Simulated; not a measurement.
## Pressure series in BaS

Take BaS in the rock salt structure (space group Fm-3m, No. 225; a = 6.3315 Å) as the base.

Cell and atoms are relaxed at each pressure.

Level of theory: PBEsol, PAW, cutoff 420 eV, spin-orbit coupling left out.

Notes on the quantities. hole mass: degenerate bands, along [100].

| change | smallest direct gap | band gap | hole mass | electron mass |
|---|---|---|---|---|
| base | 2.13 eV | 2.04 eV | 0.21, 2.6, 2.6 mₑ (at Γ) | 1.3 mₑ along k, 0.32 mₑ across (at X) |
| pressure −2 GPa | 2.24 eV | 2.11 eV | 0.22, 2.6, 2.6 mₑ (at Γ) | 1.3 mₑ along k, 0.33 mₑ across (at X) |
| pressure −1 GPa | 2.18 eV | 2.08 eV | 0.22, 2.6, 2.6 mₑ (at Γ) | 1.3 mₑ along k, 0.32 mₑ across (at X) |
| pressure 0.3 GPa | 2.11 eV | 2.03 eV | 0.21, 2.6, 2.6 mₑ (at Γ) | 1.3 mₑ along k, 0.32 mₑ across (at X) |
| pressure 0.7 GPa | 2.09 eV | 2.01 eV | 0.21, 2.6, 2.6 mₑ (at Γ) | 1.3 mₑ along k, 0.31 mₑ across (at X) |
| pressure 1.5 GPa | 2.05 eV | 1.98 eV | 0.21, 2.6, 2.6 mₑ (at Γ) | 1.3 mₑ along k, 0.31 mₑ across (at X) |
| pressure 3 GPa | 1.98 eV | 1.93 eV | 0.20, 2.6, 2.6 mₑ (at Γ) | 1.3 mₑ along k, 0.30 mₑ across (at X) |
| pressure 5 GPa | 1.88 eV | 1.86 eV | 0.20, 2.7, 2.7 mₑ (at Γ) | 1.3 mₑ along k, 0.30 mₑ across (at X) |
| pressure 7.5 GPa | – | 1.76 eV | 0.26, 0.86 mₑ (at X) | 1.3 mₑ along k, 0.29 mₑ across (at X) |
| pressure 10 GPa | – | 1.65 eV | 0.25, 0.83 mₑ (at X) | 1.2 mₑ along k, 0.27 mₑ across (at X) |

Load acts through the strain it causes; cell and atoms are relaxed under it. Masses are band curvatures over ±0.01 Å⁻¹ around the edge. Along k means along the line from Γ to the band edge. No phonon test of stability was made. Competing high-pressure phases were not computed.
